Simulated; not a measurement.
Start of a relaxation of a bare PbTe wire along [100], square section, 18 atoms a period:

```xyz
18
Lattice="18.0000 0.0000 0.0000 0.0000 18.0000 0.0000 0.0000 0.0000 6.5600" Properties=species:S:1:pos:R:3 pbc="T T T"
Pb     5.7200     5.7200     0.0000
Te     5.7200     5.7200     3.2800
Te     5.7200     9.0000     0.0000
Pb     5.7200     9.0000     3.2800
Pb     5.7200    12.2800     0.0000
Te     5.7200    12.2800     3.2800
Te     9.0000     5.7200     0.0000
Pb     9.0000     5.7200     3.2800
Pb     9.0000     9.0000     0.0000
Te     9.0000     9.0000     3.2800
Te     9.0000    12.2800     0.0000
Pb     9.0000    12.2800     3.2800
Pb    12.2800     5.7200     0.0000
Te    12.2800     5.7200     3.2800
Te    12.2800     9.0000     0.0000
Pb    12.2800     9.0000     3.2800
Pb    12.2800    12.2800     0.0000
Te    12.2800    12.2800     3.2800
```

All values below come from PBE (plane waves to 420 eV, PAW). Mesh 1×1×6. No spin polarisation. Isolated but for its images some 11 Å away. An idealised model, cut from the bulk lattice. Values not marked SOC lack spin–orbit coupling. On relaxing, bonds broke or formed, so the name tells the start alone. Fermi–Dirac width 0.02 eV. Atoms and the period are free.

Problem. What does it relax into, and how much energy is released?

Solution. The free energy falls by 0.665 eV a period.

```xyz
18
Lattice="18.0000 0.0000 0.0000 0.0000 18.0000 0.0000 0.0000 0.0000 6.4862" Properties=species:S:1:pos:R:3 pbc="T T T"
Pb     5.9318     5.9318     0.0000
Te     5.7992     5.7992     3.2431
Te     5.6922     9.0000     0.0000
Pb     5.8182     9.0000     3.2431
Pb     5.9318    12.0682     0.0000
Te     5.7992    12.2008     3.2431
Te     9.0000     5.6922     0.0000
Pb     9.0000     5.8182     3.2431
Pb     9.0000     9.0000     0.0000
Te     9.0000     9.0000     3.2431
Te     9.0000    12.3078     0.0000
Pb     9.0000    12.1818     3.2431
Pb    12.0682     5.9318     0.0000
Te    12.2008     5.7992     3.2431
Te    12.3078     9.0000     0.0000
Pb    12.1818     9.0000     3.2431
Pb    12.0682    12.0682     0.0000
Te    12.2008    12.2008     3.2431
```
